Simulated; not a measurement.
Worked example: self-consistent single point of Ti2N (I4_1/amd, 6 atoms in the cell) in the unnamed code

Computed with LDA (PW92), default PAW files made with PBE (plane waves; the unnamed code).

This input was run:

Unnamed-code input:
```yaml
# Ti2N
crystal:
  lattice:
    - [-2.07492100, 2.07492100, 4.44057700]
    - [2.07492100, -2.07492100, 4.44057700]
    - [2.07492100, 2.07492100, -4.44057700]
  atoms:
    - { symbol: Ti, position: [0.98183000, 0.48183000, 0.50000000] }
    - { symbol: Ti, position: [0.23183000, 0.23183000, 0.00000000] }
    - { symbol: Ti, position: [0.76817000, 0.76817000, 0.00000000] }
    - { symbol: Ti, position: [0.51817000, 0.01817000, 0.50000000] }
    - { symbol: N, position: [0.75000000, 0.25000000, 0.50000000] }
    - { symbol: N, position: [0.00000000, 0.00000000, 0.00000000] }
basis:
  ecutwfc: 30.9 Ry
kpoints:
  mp_grid: { grid: [9, 9, 9] }
hamiltonian:
  xc: lda
  pseudopotentials: { kind: paw }
scf:
  occupations: { method: fermi_dirac, width: 0.0073 Ry }
output:
  forces: true
  eigenvalues: true
  stress: true
```

Log, with long lists cut:

```
WARN dft: RAYON_NUM_THREADS=1 ignored (pool sized by the plan → 1); use --threads N
Pseudopotentials: kind: paw
Pseudopotential: Ti, paw, valence charge 12
Pseudopotential: N, paw, valence charge 5
Crystal: 6 atoms, lattice volume = 76.472 Å³
Basis set: ecut = 420.4159175005146 eV, 1515 PW (Γ)
Bands: 35, of which v1, the nominal top of the filled ones, is band 29 counted from 1 (28 counted from 0)
Symmetry: 16 space group operations
Space group: I41/amd (ITA 141), of the structure as read, at distance tolerance 4.2e-5 Å
k-points: 75 of 729
PAW frozen core: Ti, regenerated for the run's functional, and the local potential with it
PAW frozen core: N, regenerated for the run's functional, and the local potential with it
Initial density: superposition of atomic densities (neutral atoms: chi_scale 0, normalization atom), corrected by the library's trained network
Initial wavefunctions: pseudopotential atomic-orbital guess
Eigensolver: davidson
Functional: x = slater, c = lda
SCF iter   1: F=—  HF=-10557.872823 eV  |F-HF|=—  |Δ(HF+E_count)|=         —  Δρ=9.43e-3  dr2=4.50e-2  ethr=1.77e-3  ⟨swp⟩=4.2  Hψ=10227  notcnv=0
all-band conjugate gradients solve this SCF's bands
preconditioner: auto → Kerker (q_TF=auto, 2.605 Å⁻¹)
SCF iter   2: F=—  HF=-10557.860483 eV  |F-HF|=—  |Δ(HF+E_count)|=   1.23e-2  Δρ=5.00e-3  dr2=1.55e-2  ethr=7.76e-5  ⟨swp⟩=1.5  Hψ=3301  notcnv=0
SCF iter   3: F=—  HF=-10557.855515 eV  |F-HF|=—  |Δ(HF+E_count)|=   4.97e-3  Δρ=8.92e-4  dr2=1.13e-3  ethr=2.67e-5  ⟨swp⟩=3.0  Hψ=5047  notcnv=0
SCF iter   4: F=—  HF=-10557.855141 eV  |F-HF|=—  |Δ(HF+E_count)|=   3.74e-4  Δρ=2.16e-4  dr2=5.77e-5  ethr=1.95e-6  ⟨swp⟩=2.0  Hψ=3322  notcnv=0
SCF iter   5: F=—  HF=-10557.855119 eV  |F-HF|=—  |Δ(HF+E_count)|=   2.15e-5  Δρ=1.05e-4  dr2=9.78e-6  ethr=9.95e-8  ⟨swp⟩=2.0  Hψ=3507  notcnv=0
SCF iter   6: F=—  HF=-10557.855117 eV  |F-HF|=—  |Δ(HF+E_count)|=   1.97e-6  Δρ=3.42e-5  dr2=6.16e-7  ethr=1.69e-8  ⟨swp⟩=2.0  Hψ=3620  notcnv=0
SCF iter   7: F=-10557.855117 eV  HF=-10557.855117 eV  |F-HF|=1.49e-8  |Δ(HF+E_count)|=   1.33e-7  Δρ=7.88e-6  dr2=3.75e-8  ethr=1.72e-10  ⟨swp⟩=6.2  Hψ=9906  notcnv=0
SCF 1 converged in 7 iterations: F = -10557.855117 eV  dr2 = 3.75e-8
SCF converged after 7 iterations
Free energy (F): -10557.855117 eV
Harris-Foulkes:  -10557.855117 eV  (|F-HF|=1.49e-8)
Internal energy: -10557.763811 eV  (E = F + TS)
E sigma→0 (E₀):  -10557.809464 eV
Entropy (-TS):   -0.091306 eV (-15.218 meV/atom)
Fermi energy:    13.766796 eV
--- Per-component energies (eV) ---
  E_band       = -572.543356
  E_kinetic    = 1354.167092
  E_local      = -3648.147619  (includes V_loc(G=0)·N_el)
  E_nonlocal   = 136.780245
  E_hartree    = 1475.632765
  E_xc         = -508.779107
  E_vxc        = -642.791619  (∫ρ·V_xc dr)
  E_paw        = -4230.350036  (= ΣΔE_a)
  E_vpaw       = -723.812284  (= ΣTr[D̂ρ^β])
  E_aug_tail   = 0.000554  (compensation charges beyond the density's cutoff)
  E_ewald      = -5138.531594
  E_core_change = 1.463889  (= ΣΔE_core)
  E_smearing   = -0.091306  (= −TS)
  E_closure    = 0.000000  (closes the sum)
  Σ components = -10557.855117   (vs F -10557.855117, Δ=0.00e0)
--- Forces (eV/Å), atoms counted from 1 ---
  atom   1  Ti    -0.00000000    -0.00000000    -0.39698518
  atom   2  Ti     0.00000000     0.00000000    -0.39698518
  atom   3  Ti     0.00000000    -0.00000000     0.39698518
  atom   4  Ti     0.00000000     0.00000000     0.39698518
  atom   5  N      0.00000000    -0.00000000     0.00000000
  atom   6  N      0.00000000     0.00000000     0.00000000
  max |Σ_I F_I| component: 1.09e-17 eV/Å
--- Stress (GPa, compression-positive) ---
      -11.434553       0.000000       0.000000
        0.000000     -11.434553      -0.000000
        0.000000       0.000000     -12.722388
  P = ⅓ Tr σ = -11.8638 GPa (-118.638 kbar)
  The stress holds the Pulay correction. Without it, at fixed plane waves, as pw.x and ABINIT print it: P = -12.1925 GPa
--- Band table (eV; the first three rows and the last of 75) ---
  k-point 0: bands = ["-42.6099", "-42.4767", "-42.4737", "-42.4526", "-19.4178", "-19.3368", "-19.3368", "-19.2473", "-19.2473", "-19.1072", "-19.1062", "-19.0103", "-19.0103", "-18.8838", "-18.8642", "-18.8642", "-1.9198", "-1.2665", "8.8685", [...]
  k-point 1: bands = ["-42.6013", "-42.4804", "-42.4732", "-42.4577", "-19.4066", "-19.3923", "-19.2988", "-19.2971", "-19.2010", "-19.0739", "-19.0708", "-19.0380", "-18.9997", "-18.9097", "-18.8956", "-18.8649", "-1.7793", "-1.1618", "8.5950", [...]
  k-point 2: bands = ["-42.5781", "-42.4895", "-42.4734", "-42.4711", "-19.4951", "-19.3933", "-19.3641", "-19.1978", "-19.1158", "-19.0919", "-19.0717", "-19.0082", "-18.9793", "-18.9705", "-18.9288", "-18.8688", "-1.4041", "-0.8911", "8.0176", [...]
  k-point 74: bands = ["-42.5508", "-42.5497", "-42.4583", "-42.4545", "-19.4365", "-19.4364", "-19.2362", "-19.2160", "-19.0937", "-19.0930", "-19.0808", "-19.0444", "-18.9785", "-18.9486", "-18.9476", "-18.9324", "-1.4992", "-1.4823", "8.5572", [...]
```

The run converged in 7 iterations.

The starting cell comes from a database of computed structures (which also holds hypothetical and non-ambient phases and stackings), without a prior relaxation at this level. Its lattice was rescaled by up to half a per cent. Spin polarisation is off, so a magnetic state, if there is one, cannot be reached. With a pressure of about -12 GPa the cell is away from its equilibrium volume at this level. The unnamed code's pressure includes its estimate of the finite-basis (Pulay) stress.
